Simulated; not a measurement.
Start from TiN in the rock salt structure (space group Fm-3m, No. 225; a = 4.205 Å; relaxed with 0.1 eV smearing). Axes: x, y, z lie along the cube axes.

Computed with plane-wave PAW DFT at the PBEsol level (unnamed code 420 eV), without spin-orbit coupling.

The change: tensor shear ε_yz = +2.63 % (engineering shear γ = 0.0526), atoms relaxed at fixed cell.

Task: Predict the stress tensor and what it implies for the stiffness.

Result: Stress of the strained cell less that of the base (GPa, compression positive):
```
   -0.3     0.0     0.0
    0.0     0.5    -9.0
    0.0    -9.0     0.5
```

Then −Δσ/γ with γ = 2ε = 0.0526 gives secant stiffness values (nonlinear terms included at this strain): C44 ≈ 172 GPa.

As a check, the harmonic strain energy −½ V₀ Δσ:ε is 14 meV/atom; the computed energy rise is 14 meV/atom.

Whether these cells are dynamically stable was not tested. The final runs are not spin-polarised.
